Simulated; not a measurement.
# (Si,Ge): Ge$_{5}$Si$_{3}$

A 16-atom cell of (Si,Ge) started in the diamond structure, site fractions Si 0.375, Ge 0.625, short-range order -0.07 in the first shell of the mixed sites (0 is random, a negative value favours unlike neighbours), space group Cm at the end.

The mixing enthalpy is taken against the end members in the diamond type, relaxed in the same cell and mesh.

Calculation: PBE (plane waves to 420 eV, PAW). No spin–orbit coupling; PBE gaps are too small against experiment. Its k-point mesh 4×4×4, Fermi–Dirac width 0.01 eV.

- volume per atom = 22.40 Å³
- Ge–Si bonds = 2.431 Å on average, from 2.410 to 2.454 (16)
- Ge–Ge bonds = 2.470 Å on average, from 2.452 to 2.483 (12)
- Si–Si bonds = 2.399 Å on average, from 2.386 to 2.413 (4)
- mixing enthalpy per site of the mixed sublattice = 19 meV
- departure of the mean lattice parameter from Vegard's line = -0.2 %
- PBE gap over the mesh and listed points off it = 0.27 eV

```xyz
16
Lattice="0.0001 5.6377 5.6375 5.6377 0.0001 5.6375 5.6378 5.6378 0.0000" Properties=species:S:1:pos:R:3 pbc="T T T"
Si    -0.0188    -0.0184     0.0164
Si     2.8373     2.8377     0.0164
Ge     2.8188     0.0001     2.8200
Si     5.6392     2.8175     2.7819
Si     0.0008     2.8181     2.8203
Ge     2.8184     5.6383     2.7837
Ge     2.7994     2.7999     5.6557
Ge     5.6568     5.6573     5.6557
Ge     1.3917     1.4272     1.3907
Si     4.2457     4.2110     1.3888
Ge     4.2642     1.4082     4.2280
Ge     7.0485     4.1925     4.2280
Ge     1.3720     4.2293     4.2283
Ge     4.2274     7.0847     4.2283
Ge     4.2469     4.2098     7.0661
Si     7.0295     7.0650     7.0669
```
